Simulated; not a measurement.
For 1T (CdI2-type) NiTe2 (model structure), PBE-D3(BJ) (plane waves, PAW) gives:

```
Quantity                         Result
------------------------------  -------
equilibrium lattice constant a  3.841 Å
lattice parameter c             5.117 Å
```

What does r²SCAN (PAW) give for the same quantities?


- lattice constant a: 3.859 Å (rises by 0.5 %)
- lattice parameter c: 5.435 Å (grows by 6.2 %)

Changes are worked out from the printed values.

Unless a cell is named, each level is at its own relaxed cell (PBE-D3(BJ) 21.80, r²SCAN 23.37 Å³/atom).

The crystal itself was run without spin with PBE-D3(BJ).

The program's density-functional and Hartree–Fock values are scalar-relativistic unless marked +SOC, with PAW data made under PBE.

A model structure was made by putting elements into a prototype or built by hand; it is no filed structure, need not be a known phase, and can be a saddle point held by its symmetry.
